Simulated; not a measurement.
Consider YOF (space group P4/nmm, No. 129; a = 3.811 Å, c = 5.421 Å; a cell from a computed database, its experimental status unchecked).

Perturbation: hydrostatic tension (pressure −1 GPa).

Levels (PAW): PBEsol (420 eV, no spin-orbit coupling); HSE06 (420 eV, without spin-orbit coupling).

The geometry is relaxed with PBEsol.

| Quantity | Result |
|---|---|
| PBEsol lowest conduction level above the VBM at special points | Γ 5.00 eV; M 5.15 eV; X 5.54 eV |

Question: How does going to HSE06 change the lowest conduction level above the VBM at special points?

Answer: The lowest conduction level above the VBM at special points goes from Γ 5.00 eV; M 5.15 eV; X 5.54 eV to Γ 6.72 eV; M 6.87 eV; X 7.28 eV.

Single points use the geometry relaxed with PBEsol. The hybrid gap comes from the SCF mesh plus the semilocal run's edge points and a few special points and is an upper bound. The levels and masses belong to the bands next to the band gap. Load acts through the strain it causes; cell and atoms are relaxed under it. No phonon test of stability was made.
